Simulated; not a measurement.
## La2O3 with two functionals, O → Se

Consider La$_{2}$O$_{3}$ (space group P-3m1, No. 164; a = 3.9403 Å, c = 6.1880 Å).

(Cell as relaxed with PBE.)

Levels (PAW): PBE (420 eV, no spin-orbit coupling); r2SCAN (500 eV, no spin-orbit coupling).

Each level relaxes its own structure.

```tsv
base	PBE	r2SCAN
volume per atom	16.64 Å³	16.43 Å³
lattice parameter a	7.446 bohr	7.437 bohr
band gap	3.83 eV	4.23 eV
```

Modification: Se takes the place of O on all its sites; the structure is relaxed again.

| quantity | PBE | r2SCAN |
|---|---|---|
| hole mass | 0.29 mₑ along c, 0.47 mₑ across (at Γ) | ___ |
| band gap | 1.79 eV | ___ |
| shift of the gap caused by the change | -2.05 eV | ___ |
| smallest direct gap | 1.87 eV | ___ |
| volume per atom | 30.47 Å³ | ___ |

Q: Given the PBE results, estimate those of r2SCAN.

A: 
- hole mass, r2SCAN: 0.32 mₑ along c, 0.49 mₑ across (at Γ)
- band gap, r2SCAN: 2.16 eV
- shift of the gap caused by the change, r2SCAN: -2.07 eV
- smallest direct gap, r2SCAN: 2.25 eV
- volume per atom, r2SCAN: 30.44 Å³

PBE's band gap lies 0.37 eV below r2SCAN's; PBE's shift of the gap caused by the change lies 0.02 eV above r2SCAN's; PBE's smallest direct gap lies 0.38 eV below r2SCAN's; PBE's volume per atom lies 0.03 Å³ above r2SCAN's (0.1 %). Neither level is exact; r2SCAN is the comparison here, not a measurement.

Masses are band curvatures over ±0.01 Å⁻¹ around the edge. Stability against distortions was not tested. As relaxed here, La2Se3 is a hypothetical phase, not in the database extracts checked.
